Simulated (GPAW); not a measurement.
# GPAW on Ce (Fm-3m, 1 atom in the cell)

No slip was planted in this input, yet its SCF did not converge at the first settings. Method: DFT PBE, plane waves, GPAW PAW datasets PBE (gpaw-data 1.0.1).

Input as run:

```python
from ase import Atoms
from ase.units import GPa
from gpaw import GPAW

atoms = Atoms(['Ce'],
              cell=[[0.000000, 2.351167, 2.351167],
                    [2.351167, 0.000000, 2.351167],
                    [2.351167, 2.351167, 0.000000]],
              scaled_positions=[[0.000000, 0.000000, 0.000000]],
              pbc=True)

calc = GPAW(mode={'name': 'pw', 'ecut': 800},
            xc='PBE',
            kpts={'size': (10, 10, 10), 'gamma': True},
            occupations={'name': 'fermi-dirac', 'width': 0.1},
            nbands=-5,
            convergence={'density': 1e-05, 'energy': 1e-05},
            symmetry={'symmorphic': False, 'tolerance': 0.0005},
            maxiter=120,
            txt='-')

atoms.calc = calc

energy = atoms.get_potential_energy()
print('Energy (eV):', round(energy, 6))
forces = atoms.get_forces()
print('Forces (eV/Ang):')
print(forces.round(5))
stress = atoms.get_stress()
print('Stress (GPa, Voigt):', (stress / GPa).round(4))
```

Output (repeated stretches shortened):

```
     iter     time        total  log10-change:
                         energy   eigst   dens
iter:   1 --:--:--    -7.155013
iter:   2 --:--:--    -6.722720   -0.43  -1.04
iter:   3 --:--:--   -13.285360   +0.63  -1.07
iter:   4 --:--:--    -7.446730   +0.00  -0.63
iter:   5 --:--:--    -5.657394   +0.13  -0.86
   [... 14 lines left out ...]
iter:  20 --:--:--    -5.701824   -2.05  -2.51
iter:  21 --:--:--    -5.702554   -2.25  -2.37
iter:  22 --:--:--    -5.704279   -2.28  -2.41
iter:  23 --:--:--    -5.704195   -2.49  -2.27
iter:  24 --:--:--    -5.704231c  -2.71  -2.29
iter:  25 --:--:--    -5.709299   -2.33  -2.31
iter:  26 --:--:--    -5.703755   -2.47  -2.07
iter:  27 --:--:--    -5.706681   -2.18  -2.38
   [... lines left out ...]
iter: 118 --:--:--    -5.704553c  -7.36  -5.48c
iter: 119 --:--:--    -5.704550c  -7.34  -5.77c
iter: 120 --:--:--    -5.704553c  -7.36  -6.02c

Did not converge!

Here are some tips:

1) Make sure the geometry and spin-state is physically sound.
2) Use less aggressive density mixing.
3) Solve the eigenvalue problem more accurately at each scf-step.
4) Use a smoother distribution function for the occupation numbers.
5) Try adding more empty states.
6) Use enough k-points.
7) Don't let your structure optimization algorithm take too large steps.
8) Solve the Poisson equation more accurately.
9) Better initial guess for the wave functions.

See details here:

    https://gpaw.readthedocs.io/documentation/convergence.html
Traceback (most recent call last):
   [... frames left out ...]
gpaw.KohnShamConvergenceError: Did not converge!  See text output for help.
```

**Question.** Which changes of the SCF settings fix it?

**Answer.** Each of three changes brought convergence within the 120 iterations: (1) mixer.beta: default → 0.15, (2) mixer.beta: default → 0.05 together with mixer.nmaxold: default → 3, (3) eigensolver: default → {name: rmm-diis, niter: 5}. The first run came close: at its last iteration the energy and density had met their thresholds and only the eigenstates had not. Their residual hardly moved over the last three iterations, though, and a higher maxiter wasn't tried, so it's open whether that alone would have done. The eigensolver change is no safe cure, though: it stopped on a higher solution (-5.7511 against -5.7555 eV/atom with the two mixer changes).

```csv
change,ending,iterations,free energy (eV/atom),net moment (μB/atom)
mixer.beta: default → 0.05; mixer.nmaxold: default → 16,not converged,120,–,–
mixer.beta: default → 0.15,converged,97,-5.7555,–
mixer.beta: default → 0.05; mixer.nmaxold: default → 3,converged,106,-5.7555,–
"eigensolver: default → {name: rmm-diis, niter: 5}",converged,42,-5.7511,–
occupations.width: 0.1 eV → 0.2 eV,not converged,120,–,–
```

The table gives free energies with the smearing's entropy term, while the log prints energies extrapolated to zero width, so the two aren't to be compared. All runs are without spin polarisation.

The starting cell comes from a database of computed structures (which also holds hypothetical and non-ambient phases and stackings), without a prior relaxation at this level. Its lattice was rescaled by a random factor within 2.5 % of one.
